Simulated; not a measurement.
CsCl-type TiRu

Calculation: r²SCAN (plane waves, PAW).

Run with plane-wave cutoff 500 eV, 18×18×18 k mesh, Fermi–Dirac smearing 0.1 eV, no spin polarisation, scalar-relativistic PAW data made under PBE.

Cell (relaxed at this level):

```yaml
crystal:
  lattice:
    - [3.06624, 0.00000, 0.00000]
    - [0.00000, 3.06624, 0.00000]
    - [0.00000, 0.00000, 3.06624]
  atoms:
    - { symbol: Ti, position: [0.00000, 0.00000, 0.00000] }
    - { symbol: Ru, position: [0.50000, 0.50000, 0.50000] }
```

```yaml
band_gap: none
```

Spin–orbit coupling is not included.

The computed numbers hold no vibrational or temperature effects.

The program is a code for electronic structure.
